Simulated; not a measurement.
## By hand: surface energy of the Ir(111) slab, the mean of its two faces

We look at the surface energy of the Ir(111) slab, the mean of its two faces. Reaction: 5 Ir (fcc) → cell A.

A: a slab of Ir (fcc, Fm-3m) cut along (111), 5 atoms, hexagonal cell of 2.74 Å (6.5 Å²), symmetry P-3m1, 8.8 Å thick under 16 Å of vacuum, in-plane vectors held at the crystal's; planes from bottom to top: Ir × 5; all atoms within 0.5 Å of the crystal's sites, so no reconstruction; spin state with PBE: run without spin.

Method: PAW, neutral cells at 0 K with nuclei at rest, on structures from PBE. The program runs with its default PAW set. Other levels take these structures. The lattices are those relaxed with PBE, so at other levels the solids can be strained. Spin-orbit coupling is left out.

Total energies of the cells in eV, at zero smearing width. They compare only within one column; the weights balance every element.

```tsv
cell	atoms	weight	r2SCAN+D4
A: Ir(111) slab	5	+1	-59742.66412
Ir (fcc)	1	−5	-11949.00568
```

r2SCAN+D4: (-59742.66412) − 5 × (-11949.00568) = 2.3643 eV; dividing by 2 × 6.491 Å² and converting at 16.022 J/m² per eV/Å² gives 2.92 J/m².
